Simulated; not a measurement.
# AlRu under a change: Al → P

Start from AlRu in the CsCl type structure (space group Pm-3m, No. 221; a = 2.976 Å).

One thing is altered: every Al is replaced by P, then cell and atoms are relaxed.

Computed with PBEsol, no spin-orbit coupling. k-mesh 16×16×16 (Γ-centred); smearing 0.05 eV (Fermi–Dirac).

```
quantity                                  base          changed      shift
-----------------------------  ---------------  ---------------  ---------
volume per atom                       13.18 Å³         12.41 Å³  -0.777 Å³
lattice parameter a                    2.976 Å          2.917 Å  -0.0596 Å
space group                    Pm-3m (No. 221)  Pm-3m (No. 221)          –
shortest interatomic distance          2.578 Å          2.526 Å   -0.052 Å
band gap                                  zero             zero          –
```

Final structure:

```
RuP
1.0
    2.91670     0.00000     0.00000
    0.00000     2.91670     0.00000
    0.00000     0.00000     2.91670
P Ru
1 1
Cartesian
  0.00000   0.00000   0.00000
  1.45835   1.45835   1.45835
```

Whether these cells are dynamically stable was not tested. As relaxed here, RuP is a hypothetical phase, not in the database extracts checked. All final runs are without spin polarisation. An odd electron count without spin: RuP and AlRu. Both have nearly the same density of states at the Fermi level, about 0.85 states/eV per atom; magnetic states were not tried for either.
